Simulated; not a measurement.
A computed series for Zr: response to strain

The parent structure is Zr in the hcp (Mg type) structure (space group P6_3/mmc, No. 194; a = 3.2308 Å, c = 5.1793 Å; relaxed with 0.1 eV smearing). Axes: x lies along a and z along c of the hexagonal cell.

Strains are applied to the cell and any free atomic positions relax; under biaxial strain the out-of-plane vector relaxes too; under stress the whole cell relaxes.

Level of theory: PBE/PAW, no spin-orbit coupling, earlier PAW set.

Notes on the quantities. pressure: mean of the normal stresses, compression positive.

| variant | volume per atom | pressure | space group |
|---|---|---|---|
| base | 23.41 Å³ | 0.0 GPa | P6_3/mmc (No. 194) |
| biaxial strain −0.40 %, plane normal [001], relaxed out of plane | 23.30 Å³ | 0.4 GPa | P6_3/mmc (No. 194) |
| biaxial strain +0.56 %, plane normal [001], relaxed out of plane | 23.57 Å³ | -0.6 GPa | P6_3/mmc (No. 194) |
| biaxial strain +3.09 %, plane normal [001], relaxed out of plane | 24.29 Å³ | -3.0 GPa | P6_3/mmc (No. 194) |
| isotropic strain +2.09 % | 24.91 Å³ | -5.2 GPa | P6_3/mmc (No. 194) |
| uniaxial strain ε_xx = −4.08 % | 22.45 Å³ | 3.9 GPa | Cmcm (No. 63) |
| uniaxial stress, 5 GPa tension along x | 23.57 Å³ | – | Fmmm (No. 69) |
| tensor shear ε_xy = +3.14 % | 23.39 Å³ | 0.0 GPa | P2_1/m (No. 11) |

Stability under load was not tested beyond the relaxation. The final runs are not spin-polarised. Under uniaxial stress, 5 GPa tension along x atoms moved by over 0.3 Å (layers or molecules slid or turned), so the response is not a plain elastic one. Under uniaxial stress, 5 GPa tension along x the cell changed shape so far that it is another structure.
